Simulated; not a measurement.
**PbSe under a change: biaxial strain +0.83 %, plane normal [111], relaxed out of plane**

The reference is PbSe in the rock salt structure (space group Fm-3m, No. 225; a = 6.178 Å). Axes: x, y, z lie along the cube axes.

Now apply this change: tensile biaxial strain of 0.83 % in the plane normal to [111], as in epitaxy on a mismatched substrate; the out-of-plane cell vector and the atoms relax.

Method: r2SCAN, PAW, cutoff 500 eV, scalar-relativistic without spin-orbit coupling. Γ-centred 9×9×9 mesh, Fermi–Dirac width 0.05 eV.

```csv
quantity,base,changed,shift
volume per atom,29.48 Å³,29.71 Å³,+0.23 Å³
space group,Fm-3m (No. 225),R-3m (No. 166),–
shortest interatomic distance,308.9 pm,309.7 pm,+0.8 pm
energy relative to the base (free energy F),0 meV/atom,+0.9 meV/atom,+0.9 meV/atom
"pressure (mean of the normal stresses, compression positive)",-0.01 GPa,-0.41 GPa,-0.40 GPa
band gap,0.67 eV,0.58 eV,-0.084 eV
gap character,–,"indirect, L → T",–
electron mass,"0.19 mₑ along k, 0.14 mₑ across (at L)","0.20 mₑ along k, 0.14 mₑ across (at T, the base's L along [111])",–
hole mass,"0.24 mₑ along k, 0.11 mₑ across (at L)","0.25 mₑ along k, 0.11 mₑ across (at L)",–
"valley order (the lowest conduction-band minima on the path, energy above the VBM, named in the base's zone)","L along ⟨111⟩ 0.67 eV; a point along ⟨110⟩, about 0.6 Å⁻¹ from Γ 1.46 eV","L along [111] 0.58 eV; L along [1-11] 0.69 eV; a point along [01-1], about 0.6 Å⁻¹ from Γ 1.51 eV",–
out-of-plane strain,–,-0.87 %,–
ratio −ε⊥/ε∥,–,1.05,–
mean in-plane stress (compression positive),–,-0.6 GPa,–
```

Final structure (turned so that z lies along the plane normal):

```
CELL_PARAMETERS angstrom
      4.40478     0.00000     0.00000
      2.20239     3.81465     0.00000
      2.20239    -1.27155     3.53579
ATOMIC_POSITIONS crystal
  Pb 0.00000 0.00000 0.00000
  Se 0.00000 0.50000 0.50000
```

Spin-orbit coupling, missing from the scalar runs, can matter with Pb. Masses are band curvatures over ±0.01 Å⁻¹ around the edge. Along k means along the line from Γ to the band edge. No phonon test of stability was made. Labels are those of the standard path for the cell's own space group.
